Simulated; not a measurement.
Related cells compared by their work function (top / bottom face where they differ).

Cell A: a slab of Ru (hcp, P6₃/mmc) cut along (0001), 54 atoms, hexagonal cell of 8.17 Å (57.7 Å²), symmetry P-3m1 within 0.02 Å, 10.6 Å thick under 16 Å of vacuum, in-plane vectors held at the crystal's; planes from bottom to top: Ru9 × 6; all atoms within 0.5 Å of the crystal's sites, so no reconstruction; spin state with PBE: run without spin, k-point mesh 5×5×1.
```xyz
54
Lattice="8.1658 0.0000 0.0000 4.0829 7.0718 0.0000 0.0000 0.0000 26.7770" Properties=species:S:1:pos:R:3 pbc="T T T"
Ru     8.1658     1.5715     8.0961
Ru     2.7219     1.5715     8.0961
Ru     5.4439     1.5715     8.0961
Ru     9.5268     3.9288     8.0961
Ru     4.0829     3.9288     8.0961
Ru     6.8048     3.9288     8.0961
Ru    10.8877     6.2860     8.0961
Ru     5.4439     6.2860     8.0961
Ru     8.1658     6.2860     8.0961
Ru     0.0000     0.0000    10.1575
Ru     2.7219     0.0000    10.1575
Ru     5.4439     0.0000    10.1575
Ru     1.3610     2.3573    10.1575
Ru     4.0829     2.3573    10.1575
Ru     6.8048     2.3573    10.1575
Ru     2.7219     4.7145    10.1575
Ru     5.4439     4.7145    10.1575
Ru     8.1658     4.7145    10.1575
Ru     8.1658     1.5715    12.3032
Ru     2.7219     1.5715    12.3032
Ru     5.4439     1.5715    12.3032
Ru     9.5268     3.9288    12.3032
Ru     4.0829     3.9288    12.3032
Ru     6.8048     3.9288    12.3032
Ru    10.8877     6.2860    12.3032
Ru     5.4439     6.2860    12.3032
Ru     8.1658     6.2860    12.3032
Ru     0.0000     0.0000    14.4738
Ru     2.7219     0.0000    14.4738
Ru     5.4439     0.0000    14.4738
Ru     1.3610     2.3573    14.4738
Ru     4.0829     2.3573    14.4738
Ru     6.8048     2.3573    14.4738
Ru     2.7219     4.7145    14.4738
Ru     5.4439     4.7145    14.4738
Ru     8.1658     4.7145    14.4738
Ru     8.1658     1.5715    16.6195
Ru     2.7219     1.5715    16.6195
Ru     5.4439     1.5715    16.6195
Ru     9.5268     3.9288    16.6195
Ru     4.0829     3.9288    16.6195
Ru     6.8048     3.9288    16.6195
Ru    10.8877     6.2860    16.6195
Ru     5.4439     6.2860    16.6195
Ru     8.1658     6.2860    16.6195
Ru     0.0000     0.0000    18.6809
Ru     2.7219     0.0000    18.6809
Ru     5.4439     0.0000    18.6809
Ru     1.3610     2.3573    18.6809
Ru     4.0829     2.3573    18.6809
Ru     6.8048     2.3573    18.6809
Ru     2.7219     4.7145    18.6809
Ru     5.4439     4.7145    18.6809
Ru     8.1658     4.7145    18.6809
```

Cell B: a slab of Ru (hcp, P6₃/mmc) cut along (0001), 55 atoms, hexagonal cell of 8.17 Å (57.7 Å²), symmetry P3m1 within 0.02 Å, 12.8 Å thick under 16 Å of vacuum, in-plane vectors held at the crystal's; planes from bottom to top: Ru9 × 6 | Sn; added, foreign or displaced atoms, above the top plane: Sn bound to 3 Ru at 2.73 Å; spin state with PBE: run without spin, k-point mesh 5×5×1.
```xyz
55
Lattice="8.1658 0.0000 0.0000 4.0829 7.0718 0.0000 0.0000 0.0000 29.0422" Properties=species:S:1:pos:R:3 pbc="T T T"
Ru     8.1658     1.5715     8.0947
Ru     2.7217     1.5723     8.0937
Ru     5.4441     1.5723     8.0937
Ru     9.5273     3.9282     8.0937
Ru     4.0829     3.9288     8.0924
Ru     6.8043     3.9282     8.0937
Ru    10.8885     6.2859     8.0937
Ru     5.4431     6.2859     8.0937
Ru     8.1658     6.2860     8.0912
Ru     0.0000     0.0000    10.1562
Ru     2.7225    -0.0003    10.1557
Ru     5.4433    -0.0003    10.1557
Ru     1.3610     2.3573    10.1562
Ru     4.0829     2.3582    10.1576
Ru     6.8048     2.3573    10.1562
Ru     2.7227     4.7141    10.1576
Ru     5.4431     4.7141    10.1576
Ru     8.1658     4.7151    10.1557
Ru     8.1658     1.5715    12.3042
Ru     2.7219     1.5727    12.3028
Ru     5.4439     1.5727    12.3028
Ru     9.5278     3.9282    12.3028
Ru     4.0829     3.9288    12.3032
Ru     6.8038     3.9282    12.3028
Ru    10.8888     6.2854    12.3028
Ru     5.4429     6.2854    12.3028
Ru     8.1658     6.2860    12.2986
Ru     0.0000    -0.0008    14.4722
Ru     2.7227    -0.0004    14.4780
Ru     5.4431    -0.0004    14.4780
Ru     1.3617     2.3577    14.4722
Ru     4.0829     2.3592    14.4843
Ru     6.8041     2.3577    14.4722
Ru     2.7236     4.7136    14.4843
Ru     5.4422     4.7136    14.4843
Ru     8.1658     4.7154    14.4780
Ru     8.1658     1.5715    16.6337
Ru     2.7137     1.5702    16.6189
Ru     5.4521     1.5702    16.6189
Ru     9.5216     3.9223    16.6189
Ru     4.0829     3.9288    16.6326
Ru     6.8100     3.9223    16.6189
Ru    10.8907     6.2938    16.6189
Ru     5.4409     6.2938    16.6189
Ru     8.1658     6.2860    16.6217
Ru     0.0000     0.0022    18.6916
Ru     2.7249    -0.0017    18.6864
Ru     5.4409    -0.0017    18.6864
Ru     1.3590     2.3562    18.6916
Ru     4.0829     2.3063    18.7045
Ru     6.8068     2.3562    18.6916
Ru     2.6778     4.7400    18.7045
Ru     5.4880     4.7400    18.7045
Ru     8.1658     4.7180    18.6864
Sn     4.0829     3.9288    20.8985
```

Computed with an electronic-structure code (plane waves, PAW), the program's default PAW set, cutoff 420 eV, 500 eV for r2SCAN. The structures are at rest with PBE, within the held lattices; other levels are single points on them. Neutral cells; Fermi-Dirac smearing of at most 0.10 eV in the solids, energies taken to zero width. The lattices are those relaxed with PBE, so at other levels the solids can be strained, which adds to the spread. Larger cells are relaxed from a start prepared with the learned potential CHGNet, on a coarser mesh till forces fall under 0.03 eV/Å, which some starts already meet. The structures are the rest points that the relaxations reached, not proven lowest. The runs are scalar-relativistic, without spin-orbit coupling. No correction for cell size. A dispersion term ran beside these levels; it doesn't touch the electrons. Vacuum level less Fermi level; the slabs are metallic.

Predict the work function (top / bottom face where they differ) (eV) of each cell with PBE.


```csv
cell,PBE
A,4.99
B,4.66 / 4.99
```

With PBE the top face's value of A exceeds that of B by 0.33 eV.

Does the picture change with the functional?


```json
[
 {"cell": "A", "r2SCAN": "5.00"},
 {"cell": "B", "r2SCAN": "4.77 / 5.00"}
]
```

With r2SCAN the top face's value of A exceeds that of B by 0.23 eV.

The program is a code for electronic structure.
